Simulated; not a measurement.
## SnSe (Cmcm, No. 63, 4 atoms in the cell; start mp-2168; a measured phase of this formula has another space group)

Calculation: PBE0 (plane waves, PAW).

Settings: plane-wave cutoff 460 eV, 6×6×6 k mesh, Fermi–Dirac smearing 0.01 eV, scalar-relativistic PAW data made under PBE.

Cell (relaxed at this level):

```cif
data_Se2Sn2
_chemical_formula_sum 'Sn2 Se2'
_space_group_name_H-M_alt 'P 1'
_space_group_IT_number 1
_cell_length_a 6.34005
_cell_length_b 6.34005
_cell_length_c 4.26256
_cell_angle_alpha 90.000
_cell_angle_beta 90.000
_cell_angle_gamma 140.696
loop_
_space_group_symop_operation_xyz
  'x, y, z'
loop_
_atom_site_label
_atom_site_type_symbol
_atom_site_fract_x
_atom_site_fract_y
_atom_site_fract_z
_atom_site_occupancy
Sn1 Sn 0.12817 0.87183 0.25000 1
Sn2 Sn 0.87183 0.12817 0.75000 1
Se1 Se 0.35345 0.64655 0.25000 1
Se2 Se 0.64655 0.35345 0.75000 1
```

```json
{
 "band_gap": "1.18 eV (on the SCF k mesh)",
 "smallest_direct_gap_on_the_k_points_sampled": "1.37 eV",
 "Γ–Γ gap": "5.37 eV"
}
```

Note: the relaxation could not lower the start's symmetry, so the cell can be a saddle point above a distorted one; the cell has widely spaced layers and the level no dispersion term, so their spacing and the moduli can rest on weak binding.

Spin–orbit coupling is not included.

The computed numbers hold no vibrational or temperature effects.

A start named mp-… is a Materials Project structure, which need not be a measured phase.

The program is a first-principles code.
